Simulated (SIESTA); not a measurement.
A self-consistent single point of BeTe (F-43m, 2 atoms in the cell) with SIESTA.

Level of theory: GGA PBE, numerical atomic orbitals DZP, PseudoDojo PBE standard norm-conserving potentials (rewritten from UPF to PSML) (SIESTA 5.4.2).

The change in words: lattice scaled by 0.98. Reference geometry:
```
CELL_PARAMETERS angstrom
      0.00000     2.81500     2.81500
      2.81500     0.00000     2.81500
      2.81500     2.81500     0.00000
ATOMIC_POSITIONS crystal
  Be 0.00000 0.00000 0.00000
  Te 0.25000 0.25000 0.25000
```

Reference input (self-consistent single point, DFT, GGA PBE, numerical atomic orbitals DZP, PseudoDojo PBE standard norm-conserving potentials (rewritten from UPF to PSML)): XC.functional = GGA; XC.authors = PBE; potentials = PseudoDojo PBE standard; PAO.BasisSize = DZP; PAO.EnergyShift = 0.01 Ry; MeshCutoff = 300 Ry; kgrid.MonkhorstPack = 5 5 5; OccupationFunction = FD; ElectronicTemperature = 0.01 eV; PAO.Polarization.NonPerturbative = true; MaxSCFIterations = 150; SCF.Mixer.Method = Pulay. This run's input differs from it in these lines:

```diff
@@ -12,5 +12,5 @@
 %block LatticeVectors
-     0.000000000    2.815000000    2.815000000
-     2.815000000    0.000000000    2.815000000
-     2.815000000    2.815000000    0.000000000
+     0.000000000    2.758700000    2.758700000
+     2.758700000    0.000000000    2.758700000
+     2.758700000    2.758700000    0.000000000
 %endblock LatticeVectors
@@ -19,3 +19,3 @@
      0.000000000    0.000000000    0.000000000  1
-     1.407500000    1.407500000    1.407500000  2
+     1.379350000    1.379350000    1.379350000  2
 %endblock AtomicCoordinatesAndAtomicSpecies
```

Output, abridged:

```
        iscf     Eharris(eV)        E_KS(eV)     FreeEng(eV)     dDmax    Ef(eV) dHmax(eV)
   scf:    1    -3220.194853    -3228.537879    -3228.537879  1.090208 -5.303555  8.582128
   scf:    2    -3230.377604    -3229.525945    -3229.525945  0.170823 -4.694665  5.132625
   scf:    3    -3230.282514    -3230.009027    -3230.009027  0.191375 -5.413435  0.575804
   scf:    4    -3229.969945    -3229.995895    -3229.995895  0.049539 -5.022566  0.961733
   scf:    5    -3230.022342    -3230.012038    -3230.012038  0.029788 -5.202400  0.133539
   scf:    6    -3230.012433    -3230.012300    -3230.012300  0.004727 -5.237406  0.006016
   scf:    7    -3230.012298    -3230.012300    -3230.012300  0.000286 -5.237840  0.005655
   scf:    8    -3230.012301    -3230.012301    -3230.012301  0.000268 -5.238904  0.000024
   scf:    9    -3230.012301    -3230.012301    -3230.012301  0.000001 -5.238912  0.000015
SCF Convergence by DM+H criterion
max |DM_out - DM_in|         :     0.0000007597
max |H_out - H_in|      (eV) :     0.0000145393
SCF cycle converged after 9 iterations

Using DM_out to compute the final energy and forces

siesta: E_KS(eV) =            -3230.0123

siesta: E_KS - E_eggbox =     -3230.0123

siesta: Atomic forces (eV/Ang):
     1   -0.000104   -0.000104   -0.000104
     2    0.000050    0.000050    0.000050
   Tot   -0.000055   -0.000055   -0.000055
   Max    0.000104
   Res    0.000082    sqrt( Sum f_i^2 / 3N )
   Max    0.000104    constrained

Stress tensor Voigt[x,y,z,yz,xz,xy] (kbar):       -8.79       -8.79       -8.79       -0.95       -0.95       -0.95
(Free)E + p*V (eV/cell)    -3229.7820
Target enthalpy (eV/cell)    -3230.0123

siesta: Program's energy decomposition (eV):
siesta: FreeEng =     -3230.012301

   [... lines left out ...]
siesta:    -0.005485   -0.000594   -0.000594
siesta:    -0.000594   -0.005485   -0.000594
siesta:    -0.000594   -0.000594   -0.005485

siesta: Cell volume =         41.989763 Ang**3

siesta: Pressure (static):
siesta:                Solid            Molecule  Units
siesta:           0.00005974          0.00005971  Ry/Bohr**3
siesta:           0.00548491          0.00548238  eV/Ang**3
siesta:           8.78779443          8.78373944  kBar
```

The run converged in 9 iterations. Against the reference run the free energy goes down by 1.0 meV/atom, the pressure goes from -1.60 to 0.88 GPa and the gap on the mesh goes from 2.185 to 2.033 eV.

The starting cell has typed, rounded lattice constants, without a prior relaxation at this level. For this run, on top of that: lattice scaled by 0.98. Spin-orbit coupling is off. The energy change is too small to trust at this DZP basis and real-space mesh, even in sign. PBE usually makes lattice constants slightly too long, so the negative pressure of the reference cell, which is close to the measured size, and the fall in energy on compression shouldn't be read as properties of BeTe or of converged PBE.
